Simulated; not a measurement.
Worked calculations on one periodic cell of amorphous Ti10Al12O38: Ti10Al12O38, 60 atoms, volume 753.1 Å³, made by a melt-quench on the CHGNet potential and relaxed with DFT. O atoms were pushed apart under 1.9 Å during the dynamics, to hinder bonds among them. It is a model cell: composition and starting density were chosen by hand, and all elements were melted together. Cycles of charging were run to anneal it. Computed with PBE, scalar-relativistic without spin-orbit coupling (plane waves to 420 eV, PAW). Sampling: a 2×2×2 Γ-centred mesh; Fermi-Dirac width 0.02 eV; no spin polarisation. Its volume was held where the quench left it, its shape was held as a cube, and it stands at a mean pressure of 0.1 GPa with stress components up to 2.6 GPa; the relaxation ran on the zone centre alone. Its density went from a set 3.11 to 3.11 g/cm³. The cell is small and was quenched far faster than a real film, so it is one sample of the glass.

Q: Count formal charges (Ti +4, Al +3, O -2). What does the count lead one to expect at the Fermi level, and what does the calculation give?

A: 10 × (+4) + 12 × (+3) + 38 × (-2) = 0. The charges balance, so the anion-derived valence states can be full and a gap can open. On this mesh the highest filled and lowest empty level lie 1.79 eV apart; localised defect or tail levels set that (at the zone centre the more localised edge state sits most on one O atom with neighbours Al 1.71 Å, Al 1.81 Å), and the nearest spread-out levels lie 3.1 eV apart.

Four energies for an added electron at PBE on the zone centre alone (charged cells in a uniform background, spin-polarised): neutral at the neutral geometry -53086.267 eV; charged at the neutral geometry -53078.682 eV; charged and relaxed -53078.795 eV; neutral at the charged geometry -53086.094 eV.

Q: Find the two relaxation energies and their sum, the reorganisation energy.

A: On charging: -53078.682 − (-53078.795) = 0.113 eV. On discharging: -53086.094 − (-53086.267) = 0.173 eV. The sum is 0.286 eV. The carrier's level spreads over 7 of the 60 atoms' worth, so it counts as partly localised, most on one Ti atom with neighbours O 1.88 Å, O 1.88 Å, O 1.91 Å, O 1.94 Å, O 2.15 Å (neutral geometry). The values are uncorrected: the image energy of a point charge in this cell, 2.84 × 14.40 / (2 × 9.1) = 2.2 eV before screening, is screened by electrons alone at the fixed geometry and by ions too after relaxing, and the carrier can be spread before it relaxes, so each term can be off by up to that value times 1/ε∞, some tenths of an eV. PBE's self-interaction favours spread-out carriers, so a hybrid can localise more.
